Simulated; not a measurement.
The parent structure is BaTiO$_{3}$ (space group R3m, No. 160; a = 5.727 Å, c = 7.071 Å (hexagonal axes)). Axes: x lies along a and z along c of the hexagonal cell.

(Cell as relaxed with PBE.)

Levels (PAW, earlier PAW set): PBE (420 eV, spin-orbit coupling left out); r2SCAN (500 eV, without spin-orbit coupling).

Each level relaxes its own structure.

```csv
base,PBE,r2SCAN
volume per atom,13.39 Å³,13.03 Å³
lattice parameter a,572.7 pm,568.0 pm
```

Perturbation: a pure shear with ε_yz = ε_zy = -0.0245, atoms relaxed at fixed cell.

| quantity | PBE | r2SCAN |
|---|---|---|
| stress (xx, yy, zz, yz, xz, xy; compression positive) | (-1.76, 2.46, 0.39, 1.84, 0.00, 0.00) GPa | (-1.85, 2.77, 0.46, 2.42, 0.00, 0.00) GPa |
| energy relative to the base (free energy F) | +3.6 meV/atom | +4.6 meV/atom |

PBE's energy relative to the base lies 1.0 meV/atom below r2SCAN's. Neither level is exact; r2SCAN is the comparison here, not a measurement.

The cells carry an imposed strain or load. Stability against distortions was not tested. All final runs are without spin polarisation. This is not the structure that BaTiO3 has at room temperature and ambient pressure.
